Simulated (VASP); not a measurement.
AlN: energy against strain

AlN (zinc blende, F-43m, 10.415 Å³/atom and stress up to 0.02 GPa in the relaxed cell, cube axes along x, y and z) under an equal strain ε along x and y, with z held. r2SCAN in VASP (plane waves, PAW), 600 eV, 12×12×12 Γ-centred mesh, Gaussian smearing 0.05 eV; ions are relaxed, or left where forces stay under 0.02 eV/Å, within the symmetry of each cell.

Here s stands for strain and y for E less E0.

| strain (%) | E less E0 (meV/atom) |
|---|---|
| -1.50 | 7.50 |
| -1.00 | 3.31 |
| -0.50 | 0.84 |
| 0.00 | 0.00 |
| 0.50 | 0.71 |
| 1.00 | 2.91 |
| 1.50 | 6.57 |
| 3.00 | ? |

The 7 complete rows are fitted with a parabola, y against s. Least squares gives y = -0.009 - 0.2657·s + 3.1286·s². Residuals (row less fit): 0.071, -0.075, -0.066, 0.009, 0.070, 0.056, -0.062; standard error 0.082 (degrees of freedom: 4). Twice the quadratic coefficient over the volume, 2 × 3.1286 meV × 10⁴ × 0.1602 / 10.415 Å³, is the elastic constants 2(C11 + C12) = 963 ± 11 GPa (± standard error of the fit, which holds the terms cut off).

Q: Estimate the missing y (s = 3.00); what did the run itself give?

A: y = -0.009 - 0.2657 × 3.0 + 3.1286 × 3.0² = 27.351 meV/atom. The calculation gives 25.86 meV/atom, 1.491 meV/atom below the prediction (5.8 % of the calculated value). The row lies outside the fitted rows, so this is an extrapolation. From the scatter of the fitted rows alone, a prediction at this place has a standard error of 0.314 meV/atom, so the miss is 4.7 times that.

A polynomial of degree 3 through the 12 other runs of the series gives 25.90 there, so most of the miss is curvature that the fit leaves out. AlN is here a metastable form; wurtzite is the usual one. Rows are the converged runs of the series near zero and its far end; series whose fitted rows scatter by over a few per cent of the range, as at a crossing or softening among them, aren't shown in this form, nor equations of state whose B0' disagrees with the runs' pressures. Most that stay on the fit to the last digits aren't either.
